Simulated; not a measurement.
Consider Au in the fcc (Cu type) structure (space group Fm-3m, No. 225; a = 4.1579 Å; relaxed with 0.1 eV smearing). Axes: x, y, z lie along the cube axes.

Computed with DFT with PBE, PAW potentials and a 420 eV plane-wave cutoff, without spin-orbit coupling, earlier PAW set.

Base values:

The volume per atom is 17.97 Å³.

It is then changed as follows: biaxial strain −2.16 %, plane normal [111], relaxed out of plane (Cartesian); in-plane vectors clamped, the third vector and the atoms free.

**Question.** What does the calculation give for the energy relative to the base after the change?

**Answer.** The energy grows by 7.1 meV/atom.

**Question.** What does the calculation give for the volume per atom after the change?

**Answer.** The volume per atom decreases by 0.22 Å³, from 17.97 Å³ to 17.75 Å³.

Stability against distortions was not tested.
